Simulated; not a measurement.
## Pressure series in LaAlO3

Consider LaAlO₃ in the cubic perovskite structure (space group Pm-3m, No. 221).

```
LaAlO3
1.0
    3.78639     0.00000     0.00000
    0.00000     3.78639     0.00000
    0.00000     0.00000     3.78639
La Al O
1 1 3
Direct
  0.50000   0.50000   0.50000
  0.00000   0.00000   0.00000
  0.00000   0.50000   0.00000
  0.50000   0.00000   0.00000
  0.00000   0.00000   0.50000
```

Cell and atoms are relaxed at each pressure.

Method: Kohn–Sham DFT with the r2SCAN functional, run with PAW and 500 eV plane waves, no spin-orbit coupling, earlier PAW set.

Computed cases, in order: pressure −2 GPa; pressure −1 GPa; 0 GPa (base); pressure 3 GPa; pressure 7 GPa; pressure 15 GPa; pressure 30 GPa; pressure 50 GPa; pressure 75 GPa; pressure 100 GPa.

### Question
Between which two neighbouring cases does the gap turn between direct and indirect?

### Answer
Between pressure 15 GPa (4.15 eV, indirect, R → Γ) and pressure 30 GPa (4.23 eV, direct at Γ). The whole series: pressure −2 GPa: 4.00 eV, indirect, R → Γ; pressure −1 GPa: 4.01 eV, indirect, R → Γ; 0 GPa (base): 4.02 eV, indirect, R → Γ; pressure 3 GPa: 4.05 eV, indirect, R → Γ; pressure 7 GPa: 4.09 eV, indirect, R → Γ; pressure 15 GPa: 4.15 eV, indirect, R → Γ; pressure 30 GPa: 4.23 eV, direct at Γ; pressure 50 GPa: 4.25 eV, direct at Γ; pressure 75 GPa: 4.25 eV, direct at Γ; pressure 100 GPa: 4.24 eV, direct at Γ.

Load acts through the strain it causes; cell and atoms are relaxed under it. No phonon test of stability was made. No other phases were tried under pressure. Many cubic perovskites are stable only at high temperature; tilts and polar distortions were not tested.
